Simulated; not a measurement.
A geometry from early in the relaxation of a constructed model of the (111) surface of fcc Au, a layer of Rh in place of the second plane (bottom of the slab: a bare face, its two planes held).

```
CELL_PARAMETERS angstrom
      2.93959     0.00000     0.00000
     -1.46980     2.54576     0.00000
      0.00000     0.00000    28.50000
ATOMIC_POSITIONS crystal
  Au 0.33333 0.66666 0.28820
  Au 0.66667 0.33333 0.37241
  Au 0.00000 0.00000 0.45834
  Au 0.33333 0.66666 0.54622
  Rh 0.66667 0.33333 0.62456
  Au 0.00000 0.00000 0.70497
```

Slab: 6 atoms, 12.1 Å thick at the start; k 15x15x1, smearing 0.1 eV, dipole-corrected; one frame; held to the start's symmetry, so lower structures may exist; no spin, no spin-orbit, no U.

Q: Which of the free atoms feel forces over three tenths of the largest in PBE, and what are they? Held atoms (counted from 1): 1, 2.

A: 

```json
[
 {"atom": "Au4", "Fx (eV/Å)": "0.00", "Fy": "0.00", "Fz": "-0.32"},
 {"atom": "Au6", "Fx (eV/Å)": "0.00", "Fy": "0.00", "Fz": "-0.19"},
 {"atom": "Au3", "Fx (eV/Å)": "0.00", "Fy": "0.00", "Fz": "0.18"},
 {"atom": "Rh5", "Fx (eV/Å)": "0.00", "Fy": "0.00", "Fz": "0.15"}
]
```
